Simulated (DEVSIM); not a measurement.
Structure: TiN/SiO2/p-Si capacitor, at 500 K.

| layer (left to right) | material | thickness (nm) | Na (cm⁻³) |
|---|---|---|---|
| 1 | SiO2 | 25.0 | - |
| 2 | Si | 6900 | 6.9e15 |

Metal gate on the left, work function 4.7 eV. Fixed charge at the semiconductor interface -7.2e11 cm⁻² (in units of +e); no interface traps.

The device is made up for the run: typed textbook-type constants, with dimensions and the other settings drawn at random. Values at 300 K; Nc and Nv go as T^1.5, mobilities as T to minus their exponent, the gap by Varshni's rule with the affinity fixed.

| parameter | SiO2 | Si |
|---|---|---|
| gap (eV) | 9 | 1.124 |
| affinity (eV) | 0.9 | 4.05 |
| permittivity | 3.9 | 11.7 |
| Nc (cm⁻³) | - | 2.86e19 |
| Nv (cm⁻³) | - | 3.1e19 |
| Varshni α (eV/K) | - | 0.000473 |
| Varshni β (K) | - | 636 |

Simulated with DEVSIM: 1D Poisson equation in equilibrium, Boltzmann statistics, complete ionisation; no quantum confinement or tunnelling. Metal contacts follow the ideal Schottky-Mott rule: no Fermi-level pinning, no interface dipoles.

Tabulate band edges, carrier densities and field at 3.2 V on the gate.

Energies count from the Fermi level of the right contact; mesh points crowd at the junctions.

```csv
x (μm),Ec (eV),Ev (eV),n (cm⁻³),p (cm⁻³),field (V/cm)
0.000,0.600,-8.400,< 1e2,< 1e2,1100000
0.001656,0.776,-8.223,< 1e2,< 1e2,1100000
0.005659,1.203,-7.797,< 1e2,< 1e2,1100000
0.01409,2.102,-6.898,< 1e2,< 1e2,1100000
0.02225,2.971,-6.029,< 1e2,< 1e2,1100000
0.02457,3.219,-5.781,< 1e2,< 1e2,1100000
0.02590,0.134,-0.932,2.8e18,2.7e10,190000
0.03083,0.199,-0.866,6.1e17,1.2e11,95000
0.04190,0.271,-0.794,1.1e17,6.6e11,48000
0.06894,0.364,-0.701,1.3e16,5.7e12,27000
0.1364,0.505,-0.560,5.0e14,1.5e14,16000
0.4184,0.667,-0.399,1.2e13,6.4e15,550
1.009,0.670,-0.395,1.1e13,6.9e15,≈ 0
2.484,0.670,-0.395,1.1e13,6.9e15,≈ 0
5.544,0.670,-0.395,1.1e13,6.9e15,≈ 0
6.373,0.670,-0.395,1.1e13,6.9e15,≈ 0
6.704,0.670,-0.395,1.1e13,6.9e15,≈ 0
6.840,0.670,-0.395,1.1e13,6.9e15,≈ 0
6.901,0.670,-0.395,1.1e13,6.9e15,≈ 0
6.916,0.670,-0.395,1.1e13,6.9e15,≈ 0
6.922,0.670,-0.395,1.1e13,6.9e15,≈ 0
6.925,0.670,-0.395,1.1e13,6.9e15,≈ 0
```
